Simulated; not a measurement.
Some atoms of an NVE trajectory of InSb (zinc blende), cell In32Sb32, with the crystal as the starting point, prepared for a target of 7 GPa and then run at fixed volume, above the pressure where another phase becomes the stable one in the real material [in the run: nearly all atoms kept four neighbours, but whether the crystal's order held is unclear; mean temperature 326 K (target 300 K); density 6.25 g/cm³, volume -8 % from the start crystal's; mean pressure 5.0 GPa against a target of 7]; time step 4.0 fs, velocity Verlet. Computed with PBE (plane waves, PAW). On the run's last frame a denser k-mesh moved the forces by 0.089 eV/Å rms, the static pressure by -0.33 GPa and the free energy by -71 meV/atom, which is about how far such values are converged.

| atom | mass (u) | x y z (Å) | v (Å/fs) | F (eV/Å) |
|---|---|---|---|---|
| Sb21 | 121.760 | 1.32094 7.77637 4.26691 | 0.000518 -0.001262 0.001830 | -0.1090 -0.9770 0.0034 |
| In25 | 114.818 | -0.26909 5.86630 5.55049 | -0.002390 0.000923 0.002880 | 0.2046 0.1556 0.6904 |
| In27 | 114.818 | 2.75300 6.38786 9.37149 | 0.001830 -0.001087 -0.002569 | 0.3631 -0.7120 -0.1342 |
| Sb31 | 121.760 | 4.53101 8.16023 8.05952 | -0.001944 0.000808 0.001183 | -0.3948 0.5364 0.4602 |
| Sb39 | 121.760 | 11.10673 1.04198 1.80617 | -0.001109 0.001563 0.001411 | -0.0229 -0.0506 0.1746 |
| In51 | 114.818 | 9.15133 6.39662 3.57881 | 0.000711 -0.000939 -0.000028 | -0.6357 -0.0314 0.0985 |
| In59 | 114.818 | 9.35445 5.73068 9.28068 | -0.001731 -0.001295 -0.000313 | 0.0497 0.2561 -0.2265 |
| Sb63 | 121.760 | 11.52455 7.06019 7.98003 | -0.002035 -0.001091 0.000581 | 0.0408 0.4637 0.0910 |

Question: Give their positions one step later.

Answer: x' = x + vΔt + FΔt²/(2m), with 1 eV/(Å·u) = 0.0096485 Å/fs².
```csv
atom,x' y' z' (Å)
Sb21,1.32294 7.77070 4.27423
In25,-0.27851 5.87009 5.56248
In27,2.76057 6.38303 9.36112
Sb31,4.52299 8.16380 8.06454
Sb39,11.10227 1.04820 1.81193
In51,9.15374 6.39284 3.57876
In59,9.34756 5.72568 9.27927
Sb63,11.51644 7.05612 7.98241
```
